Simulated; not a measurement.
## Energy of SiSe2 (space group No. 141) less that of SiSe2 (space group No. 72), by level of theory

The No. 141 phase is a hypothetical anatase-type structure. No measured value is used here.

```csv
level (code),value (meV/atom)
PBE,402
PBEsol,…
PBE-D3(BJ),312
```

### Question
What belongs in the gaps?

### Answer

- PBEsol, value (meV/atom): 306

Each level is taken at its own relaxed cell. The program's density-functional and Hartree–Fock values are scalar-relativistic unless marked +SOC, with PAW data made under PBE.
